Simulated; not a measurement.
# Effect of pressure 30 GPa on Tl3VSe4

Take Tl3VSe4 (space group I-43m, No. 217; a = 7.8261 Å; a cell from a computed database, its experimental status unchecked) as the base.

Modification: a hydrostatic pressure of 30 GPa.

The values are results of r2SCAN (PAW; 500 eV plane waves; without spin-orbit coupling), earlier PAW set, not measurements. k-mesh 6×6×6 (Γ-centred); smearing 0.05 eV (Fermi–Dirac).

| quantity | base | changed | shift |
|---|---|---|---|
| volume per atom | 29.96 Å³ | 19.39 Å³ | -10.57 Å³ |
| density | 6.79 g/cm³ | 10.49 g/cm³ | +3.70 g/cm³ |
| lattice parameter a | 7.826 Å | 6.770 Å | -1.056 Å |
| shortest interatomic distance | 2.282 Å | 2.245 Å | -0.037 Å |
| enthalpy H = E + PV relative to the base's energy | – | +4.29 eV/atom | – |
| band gap | 1.82 eV | 0.10 eV | -1.713 eV |
| gap character | indirect, H → N | indirect, N → N–Γ (20 % along) | – |
| smallest direct gap | 1.83 eV | 0.14 eV | -1.69 eV |
| width of the top valence band | 0.64 eV | 1.25 eV | +0.615 eV |
| valley order (the lowest conduction-band minima on the path, energy above the VBM, named in the base's zone) | N along ⟨110⟩ 1.82 eV; a point along ⟨100⟩, about 0.3 Å⁻¹ from Γ 2.00 eV | a point along ⟨110⟩, about 0.5 Å⁻¹ from Γ 0.10 eV; a point along ⟨111⟩, about 0.4 Å⁻¹ from Γ 0.37 eV; a point along ⟨100⟩, about 0.3 Å⁻¹ from Γ 0.74 eV | – |

Final structure:

```
Tl3VSe4
1.0
   -3.38495     3.38495     3.38495
    3.38495    -3.38495     3.38495
    3.38495     3.38495    -3.38495
V Tl Se
1 3 4
Direct
  0.00000   0.00000   0.00000
  0.50000   0.50000   0.00000
  0.00000   0.50000   0.50000
  0.50000   0.00000   0.50000
  0.61711   0.61711   0.61711
  0.38289   0.00000   0.00000
  0.00000   0.00000   0.38289
  0.00000   0.38289   0.00000
```

Spin-orbit coupling, missing from the scalar runs, can matter with Tl. Load acts through the strain it causes; cell and atoms are relaxed under it. Whether these cells are dynamically stable was not tested. No other phases were tried under pressure. Starting moments died away, wholly or in part, for the base; another magnetic solution may exist. All final runs are without spin polarisation. A zero or small gap of Tl3VSe4 under pressure 30 GPa can be the functional's error rather than a property of the material.
